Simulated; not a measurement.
Start of a relaxation of zinc blende BeTe, (110) cell, strained to CuCl (held in plane at the lattice of CuCl):

```xyz
4
Lattice="3.8354 0.0000 0.0000 0.0000 5.4238 0.0000 0.0000 0.0000 4.1116" Properties=species:S:1:pos:R:3 pbc="T T T"
Be     0.0000     0.0000     0.0000
Te     1.9177     1.3560     0.0000
Be     1.9177     2.7119     2.0558
Te     0.0000     4.0679     2.0558
```

These are PBE (plane waves to 420 eV, PAW) values and carry that method's errors. Scalar-relativistic, without spin–orbit coupling. Its k-point mesh 8×6×8, Fermi–Dirac width 0.01 eV.

Held fixed: cell quantities a, b, angles; free forces relaxed under 0.01 eV/Å.

Problem. What does it relax into, and how much energy is released?

Solution. The energy falls by 0.023 eV, and the end has space group Imm2, which the start had and the run cannot lower.

```xyz
4
Lattice="3.8354 0.0000 0.0000 0.0000 5.4238 0.0000 0.0000 0.0000 4.1016" Properties=species:S:1:pos:R:3 pbc="T T T"
Be     0.0000    -0.0267     0.0000
Te     1.9177     1.3827     0.0000
Be     1.9177     2.6852     2.0508
Te     0.0000     4.0946     2.0508
```
